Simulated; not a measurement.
The starting structures come from a database of crystals and need not be the phases stable at ambient conditions.

# Evanescent states of SiO2 (I-42d, not sure to be the ambient phase, 6 atoms a cell, 15.0 Å³ an atom) along the normal of (110)

The numbers are results of r2SCAN (plane waves, PAW), not measurements.

The gap is the functional's own. No spin-orbit coupling. Mid-gap values are interpolated on the energy grid.

Energies count from the valence-band top; κ is the least over a 6×6 mesh across the current.

```json
[
 {"E (eV)": "0.15", "κ (1/Å)": "0.347", "where": "Γ"},
 {"E (eV)": "0.45", "κ (1/Å)": "0.493", "where": "Γ"},
 {"E (eV)": "0.75", "κ (1/Å)": "0.543", "where": "Γ"},
 {"E (eV)": "1.05", "κ (1/Å)": "0.566", "where": "Γ"},
 {"E (eV)": "1.35", "κ (1/Å)": "0.578", "where": "Γ"},
 {"E (eV)": "1.65", "κ (1/Å)": "?", "where": "Γ"},
 {"E (eV)": "1.95", "κ (1/Å)": "?", "where": "Γ"},
 {"E (eV)": "2.25", "κ (1/Å)": "?", "where": "Γ"},
 {"E (eV)": "2.55", "κ (1/Å)": "?", "where": "Γ"},
 {"E (eV)": "2.85", "κ (1/Å)": "?", "where": "Γ"},
 {"E (eV)": "3.15", "κ (1/Å)": "?", "where": "Γ"},
 {"E (eV)": "3.45", "κ (1/Å)": "?", "where": "Γ"},
 {"E (eV)": "3.75", "κ (1/Å)": "?", "where": "Γ"},
 {"E (eV)": "4.05", "κ (1/Å)": "?", "where": "Γ"},
 {"E (eV)": "4.35", "κ (1/Å)": "0.493", "where": "Γ"},
 {"E (eV)": "4.65", "κ (1/Å)": "?", "where": "Γ"},
 {"E (eV)": "4.95", "κ (1/Å)": "?", "where": "Γ"},
 {"E (eV)": "5.25", "κ (1/Å)": "0.401", "where": "Γ"},
 {"E (eV)": "5.55", "κ (1/Å)": "0.357", "where": "Γ"},
 {"E (eV)": "5.85", "κ (1/Å)": "0.304", "where": "Γ"},
 {"E (eV)": "6.15", "κ (1/Å)": "0.233", "where": "Γ"},
 {"E (eV)": "6.45", "κ (1/Å)": "0.116", "where": "Γ"}
]
```

Problem. Some entries are withheld; supply them.

Solution. 
- 1.65, κ (1/Å): 0.584
- 1.95, κ (1/Å): 0.586
- 2.25, κ (1/Å): 0.585
- 2.55, κ (1/Å): 0.580
- 2.85, κ (1/Å): 0.573
- 3.15, κ (1/Å): 0.563
- 3.45, κ (1/Å): 0.550
- 3.75, κ (1/Å): 0.534
- 4.05, κ (1/Å): 0.515
- 4.65, κ (1/Å): 0.467
- 4.95, κ (1/Å): 0.437
